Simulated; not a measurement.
Structure of amorphous silicon carbide (Si24C40) (periodic cell): The frame is taken from the quench, at a set temperature of 300 K (mean kinetic temperature of the stretch 380 K), run with the CHGNet potential and a short-range wall. The volume is set by the preparation, not predicted. It is a model cell: composition and starting density were chosen by hand, and all elements were melted together. Levels lie close to the Fermi energy in this frame, and no moments were tried. The stretch lasted under a few ps.

```yaml
crystal:
  lattice:
    - [8.84117, 0.00000, 0.00000]
    - [0.00000, 8.84117, 0.00000]
    - [0.00000, 0.00000, 8.84117]
  atoms:
    - { symbol: Si, position: [0.25133, 0.64328, 0.10339] }
    - { symbol: Si, position: [0.55048, 0.39223, 0.22626] }
    - { symbol: Si, position: [0.37178, 0.21845, 0.54762] }
    - { symbol: Si, position: [0.00040, 0.83552, 0.99864] }
    - { symbol: Si, position: [0.04598, 0.71164, 0.66943] }
    - { symbol: Si, position: [0.79945, 0.33914, 0.77305] }
    - { symbol: Si, position: [0.33163, 0.99891, 0.19644] }
    - { symbol: Si, position: [0.10650, 0.49585, 0.91532] }
    - { symbol: Si, position: [0.60680, 0.86845, 0.48478] }
    - { symbol: Si, position: [0.73460, 0.65153, 0.02168] }
    - { symbol: Si, position: [0.57850, 0.44017, 0.58742] }
    - { symbol: Si, position: [0.32173, 0.74696, 0.44699] }
    - { symbol: Si, position: [0.92668, 0.29273, 0.43670] }
    - { symbol: Si, position: [0.51432, 0.78013, 0.15429] }
    - { symbol: Si, position: [0.58285, 0.00033, 0.87698] }
    - { symbol: Si, position: [0.28700, 0.40755, 0.31405] }
    - { symbol: Si, position: [0.16450, 0.04911, 0.48343] }
    - { symbol: Si, position: [0.03047, 0.18247, 0.16695] }
    - { symbol: Si, position: [0.57776, 0.07947, 0.61317] }
    - { symbol: Si, position: [0.74779, 0.68487, 0.73504] }
    - { symbol: Si, position: [0.95813, 0.93724, 0.34137] }
    - { symbol: Si, position: [0.03974, 0.54199, 0.26032] }
    - { symbol: Si, position: [0.82160, 0.72909, 0.40750] }
    - { symbol: Si, position: [0.90581, 0.02964, 0.72364] }
    - { symbol: C, position: [0.69668, 0.25473, 0.17971] }
    - { symbol: C, position: [0.57058, 0.43999, 0.81135] }
    - { symbol: C, position: [0.38832, 0.17848, 0.08568] }
    - { symbol: C, position: [0.09105, 0.09792, 0.83277] }
    - { symbol: C, position: [0.41898, 0.48994, 0.85996] }
    - { symbol: C, position: [0.65842, 0.11415, 0.11031] }
    - { symbol: C, position: [0.36440, 0.34939, 0.11273] }
    - { symbol: C, position: [0.75941, 0.99889, 0.07414] }
    - { symbol: C, position: [0.32785, 0.46363, 0.99828] }
    - { symbol: C, position: [0.46032, 0.88061, 0.74273] }
    - { symbol: C, position: [0.30147, 0.91651, 0.72087] }
    - { symbol: C, position: [0.23839, 0.60870, 0.31630] }
    - { symbol: C, position: [0.04649, 0.20782, 0.94286] }
    - { symbol: C, position: [0.97337, 0.34108, 0.89536] }
    - { symbol: C, position: [0.84680, 0.46438, 0.27293] }
    - { symbol: C, position: [0.90131, 0.82713, 0.79951] }
    - { symbol: C, position: [0.52413, 0.12803, 0.02423] }
    - { symbol: C, position: [0.81200, 0.43603, 0.58002] }
    - { symbol: C, position: [0.18415, 0.57127, 0.74863] }
    - { symbol: C, position: [0.44700, 0.62179, 0.60346] }
    - { symbol: C, position: [0.72311, 0.13292, 0.77018] }
    - { symbol: C, position: [0.73721, 0.57775, 0.28647] }
    - { symbol: C, position: [0.94952, 0.08722, 0.51508] }
    - { symbol: C, position: [0.04213, 0.63503, 0.05908] }
    - { symbol: C, position: [0.09699, 0.33389, 0.30979] }
    - { symbol: C, position: [0.87989, 0.60098, 0.57505] }
    - { symbol: C, position: [0.20346, 0.86219, 0.58574] }
    - { symbol: C, position: [0.32714, 0.82487, 0.04845] }
    - { symbol: C, position: [0.20320, 0.90623, 0.97650] }
    - { symbol: C, position: [0.67961, 0.86463, 0.03042] }
    - { symbol: C, position: [0.82711, 0.30707, 0.25055] }
    - { symbol: C, position: [0.21292, 0.00207, 0.83789] }
    - { symbol: C, position: [0.54226, 0.75524, 0.66547] }
    - { symbol: C, position: [0.90665, 0.97445, 0.13800] }
    - { symbol: C, position: [0.69896, 0.52724, 0.86065] }
    - { symbol: C, position: [0.45374, 0.87589, 0.33496] }
    - { symbol: C, position: [0.47200, 0.35541, 0.41930] }
    - { symbol: C, position: [0.60954, 0.59160, 0.18463] }
    - { symbol: C, position: [0.34474, 0.56343, 0.73463] }
    - { symbol: C, position: [0.14361, 0.01941, 0.28144] }
```

The numbers are results of PBE, scalar-relativistic without spin-orbit coupling (plane waves to 420 eV, PAW), not measurements. Sampling: one k-point at (1/4, 1/4, 1/4); Fermi-Dirac width 0.05 eV; no spin polarisation. One k-point is coarse where levels lie close to the Fermi energy, as here: forces can move by some tenths of an eV/Å on a denser mesh.

**Question.** What static pressure (without the ions' kinetic part) does the frame have on this sampling and cutoff?

**Answer.** 2.52 GPa

**Question.** Which atoms bear the largest forces, and how large is the r.m.s. force component?

**Answer.** C56 (4.69 eV/Å along [0.40, -0.82, 0.42]), C28 (3.60 eV/Å along [-0.86, 0.39, -0.33]), C30 (3.52 eV/Å along [0.31, 0.94, 0.14]), C32 (3.38 eV/Å along [0.20, -0.52, 0.83]), C54 (2.97 eV/Å along [-0.57, -0.72, -0.38]), C53 (2.90 eV/Å along [0.46, 0.25, -0.85]), C55 (2.71 eV/Å along [0.19, -0.69, -0.69]), C43 (2.42 eV/Å along [0.12, 0.83, -0.55]). The r.m.s. component is 1.03 eV/Å.
